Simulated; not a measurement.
**Response to strain in CdTe**

Start from CdTe in the zinc blende structure (space group F-43m, No. 216; a = 6.618 Å). Axes: x, y, z lie along the cube axes.

Strains are applied to the cell and any free atomic positions relax.

Level of theory: Kohn–Sham DFT with the PBE functional, run with PAW and 420 eV plane waves, without spin-orbit coupling.

Notes on the quantities. energy relative to the base: free energy F.

```json
[
 {"change": "base", "band gap": "0.59 eV", "energy relative to the base": "0 meV/atom", "largest internal atomic displacement": "–"},
 {"change": "tensor shear ε_xy = +1.14 %", "band gap": "0.53 eV", "energy relative to the base": "+1.1 meV/atom", "largest internal atomic displacement": "0.014 Å"},
 {"change": "tensor shear ε_xy = +0.57 %", "band gap": "0.56 eV", "energy relative to the base": "+0.3 meV/atom", "largest internal atomic displacement": "–"},
 {"change": "tensor shear ε_xy = +1.71 %", "band gap": "0.50 eV", "energy relative to the base": "+2.5 meV/atom", "largest internal atomic displacement": "0.021 Å"},
 {"change": "tensor shear ε_xy = +1.43 %", "band gap": "0.52 eV", "energy relative to the base": "+1.7 meV/atom", "largest internal atomic displacement": "0.018 Å"},
 {"change": "tensor shear ε_xy = +0.86 %", "band gap": "0.54 eV", "energy relative to the base": "+0.6 meV/atom", "largest internal atomic displacement": "0.011 Å"},
 {"change": "tensor shear ε_xy = +2.00 %", "band gap": "0.49 eV", "energy relative to the base": "+3.4 meV/atom", "largest internal atomic displacement": "0.025 Å"}
]
```

With Te present, leaving out spin-orbit coupling can change the band edges. No phonon test of stability was made.
